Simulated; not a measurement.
Consider Li2S in the anti-fluorite structure (space group Fm-3m, No. 225).

```xyz
3
Lattice="0.0000 2.8275 2.8275 2.8275 0.0000 2.8275 2.8275 2.8275 0.0000" Properties=species:S:1:pos:R:3 pbc="T T T"
Li     1.4137     1.4137     1.4137
Li     4.2412     4.2412     4.2412
S      0.0000     0.0000     0.0000
```

Cartesian axes are those of the cell as printed.

Computed with PBEsol, PAW, 420 eV (without spin-orbit coupling).

Before the change:

```
Property                            Result
---------------------  -------------------
Valence-band top at Γ  0.00, 0.00, 0.00 eV
Pressure                          0.0 kbar
```

Perturbation: uniaxial strain ε_zz = +0.50 %, all other strain components held at zero, atoms relaxed at fixed cell.

Problem. Estimate the effect on the valence-band top at Γ.

Solution. The valence-band top at Γ (three highest levels, from the VBM) goes from 0.00, 0.00, 0.00 eV to 0.00, 0.00, -0.02 eV.

Problem. What happens to the pressure?

Solution. The pressure (mean of the normal stresses, compression positive) goes from zero to -2.1 kbar.

The levels and masses belong to the bands next to the band gap. Stability against distortions was not tested.
